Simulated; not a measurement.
**Effect of non-magnetic on Ho**

Base system: Ho in the hcp (Mg type) structure (space group P6_3/mmc, No. 194; a = 3.675 Å, c = 5.920 Å; ferromagnetic).

The change: spin polarisation is switched off and the cell is relaxed again.

Method: PBE, spin-orbit coupling left out. k-mesh 15×15×8 (Γ-centred); smearing 0.05 eV (Fermi–Dirac).

The volume per atom falls by 1.493 Å³, from 34.63 Å³ to 33.13 Å³ and the lattice parameter a drops by 0.077 Å, from 3.675 Å to 3.598 Å. The c/a ratio grows by 0.031 to 1.642 and the space group (of the atoms, moments ignored) remains P6_3/mmc (No. 194). The shortest interatomic distance decreases by 0.044 Å, from 3.642 Å to 3.598 Å and the energy goes up by 2.66 eV/atom (to 0.01 eV only: unlike meshes or grids).

Final structure:

```xyz
2
Lattice="3.5985 0.0000 0.0000 -1.7992 3.1164 0.0000 0.0000 0.0000 5.9092" Properties=species:S:1:pos:R:3 pbc="T T T"
Ho     0.0000     2.0776     4.4319
Ho     1.7992     1.0388     1.4773
```

The magnetic state is the one reached from the starting moments; the real material's order can differ, and small cells can't hold many antiferromagnetic ones. Open 4f shells without U are poorly described, and the f state was not checked. Stability against distortions was not tested. Spin-polarised in the final run: base; the other runs are not.
